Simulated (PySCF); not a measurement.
A user runs PySCF on NaCl in the CsCl-type structure (Pm-3m, 2 atoms in the cell; a high-pressure phase, not the ambient rock salt) and asks whether the run is sound. The aim is a self-consistent single point with DFT PBESOL, Gaussian basis gth-dzvp-molopt-sr, GTH pseudopotentials gth-pbe, FFT density fitting with multigrid.

Cell that was meant: a = 3.5022 Å, b = 3.5022 Å, c = 3.5022 Å, α = 90.00°, β = 90.00°, γ = 90.00°.

Part of the input:

```python
kmf.max_cycle = 80
kmf.diis_start_cycle = 5
kmf.damp = 0.7
kmf = scf.addons.smearing_(kmf, sigma=0.0918733, method='gauss')
kmf.kernel()

res = dict(e_tot=kmf.e_tot, converged=kmf.converged, nao=cell.nao, mesh=cell.mesh, nelectron=cell.nelectron)
```

Log, with long lists cut:

```
[INPUT] verbose = 4
[INPUT] num. atoms = 2
[INPUT] num. electrons = 16
[INPUT] charge = 0
[INPUT] spin (= nelec alpha-beta = 2S) = 0
   [... lines left out ...]
diis_start_cycle = 5
diis_space = 8
diis_damp = 0
SCF conv_tol = 1e-09
SCF conv_tol_grad = None
SCF max_cycles = 80

******** PBC SCF flags ********
N kpts = 8
Exchange divergence treatment (exxdiv) = ewald
    madelung (= occupied orbital energy shift) = 0.21435632645254396
    Total energy shift due to Ewald probe charge = -1/2 * Nelec*madelung = -1.71485061162
Smearing method = gauss
DF object = <pyscf.pbc.df.fft.FFTDF object>
Uniform grid, mesh = [57 57 57]
Set gradient conv threshold to 3.16228e-05
nelec by numeric integration = 15.999999910253006
init E= -62.1068191802075
    sigma = 0.0918733  Optimized mu = 0.173891192531  entropy = 0.330144282111
nelec by numeric integration = 15.999999907315498
    Total E(T) = -62.0958991136553  Free energy = -62.1262305583289  E0 = -62.1110648359921
cycle= 1 E= -62.0958991136553  delta_E= 0.0109  |g|= 0.115  |ddm|= 3.27
    sigma = 0.0918733  Optimized mu = 0.180786892856  entropy = 0.35782426752
nelec by numeric integration = 15.999999907149864
    Total E(T) = -62.0944959011043  Free energy = -62.1273703973815  E0 = -62.1109331492429
   [... lines left out ...]
    sigma = 0.0918733  Optimized mu = 0.188051443465  entropy = 0.375256560521
nelec by numeric integration = 15.99999990705815
    Total E(T) = -62.0931102112334  Free energy = -62.1275862697951  E0 = -62.1103482405142
cycle= 11 E= -62.0931102112334  delta_E= -3.7e-12  |g|= 1.69e-08  |ddm|= 1.43e-08
    sigma = 0.0918733  Optimized mu = 0.18805144342  entropy = 0.375256560034
nelec by numeric integration = 15.99999990705815
    Total E(T) = -62.0931102112779  Free energy = -62.1275862697949  E0 = -62.1103482405364
Extra cycle  E= -62.0931102112779  delta_E= -4.45e-11  |g|= 1e-07  |ddm|= 7.03e-08
converged SCF energy = -62.0931102112779
electrons per cell = 16.000000
highest filled level = 0.086630 Ha, lowest empty level = 0.223953 Ha
```

Can these results be used? Check the input.

The run is not sound. The fault is a smearing width that is far too large. A width of 0.0918733 Ha is comparable with the gap itself and moves electrons across it, and the free energy and its derivatives carry a large smearing term. To fix it, use a width small against the gap or band features. The run converged in 11 iterations without an error; against the sound input the free energy falls by 124 meV/atom and levels on both sides of the gap are partly filled. The gap between the levels themselves stays open, as the last line of the log shows; it is the occupations that are wrong for an insulator.

An input that runs soundly differs in these lines (not the only fix; some lines may just follow from the change or write a value another way):
```diff
-kmf = scf.addons.smearing_(kmf, sigma=0.0918733, method='gauss')
+kmf = scf.addons.smearing_(kmf, sigma=0.00183747, method='gauss')
```

With that input, the run converged in 9 iterations: free energy E − TS -1690.3306 eV; top of the valence band (on the code's own zero) 2.66 eV; gap on the k-point mesh 3.55 eV (DFT PBESOL, Gaussian basis gth-dzvp-molopt-sr, GTH pseudopotentials gth-pbe, FFT density fitting with multigrid).

On the sound input: the starting cell comes from a database of computed structures (which also holds hypothetical and non-ambient phases and stackings), without a prior relaxation at this level. Values carry the incompleteness of an atom-centred basis. The mesh is very coarse (it stands for a supercell whose shortest vector is 7 Å): a converged loop gives no converged values here.
